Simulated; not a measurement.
Consider CsPbBr3 in the cubic perovskite structure (space group Pm-3m, No. 221; a = 5.8721 Å). Axes: x, y, z lie along the cube axes.

Modification: a pure shear with ε_yz = ε_zy = 0.0086; the atoms relax in the strained cell.

Levels (PAW): PBEsol (420 eV, without spin-orbit coupling); r2SCAN (500 eV, without spin-orbit coupling).

The geometry is relaxed with PBEsol.

PBEsol width of the top valence band: 2.07 eV
PBEsol band gap: 1.40 eV
PBEsol pressure: 0.00 GPa

Predict the width of the top valence band, band gap and pressure from r2SCAN.

The width of the top valence band goes up by 0.186 eV, from 2.07 eV to 2.25 eV; the band gap grows by 0.46 eV to 1.86 eV; the pressure goes from zero to 0.76 GPa.

Single points use the geometry relaxed with PBEsol. Their cutoffs differ, which shifts pressures a little. With Pb present, leaving out spin-orbit coupling can change the band edges. Stability against distortions was not tested. Many cubic perovskites are stable only at high temperature; tilts and polar distortions were not tested. This is not the structure that CsPbBr3 has at room temperature and ambient pressure.
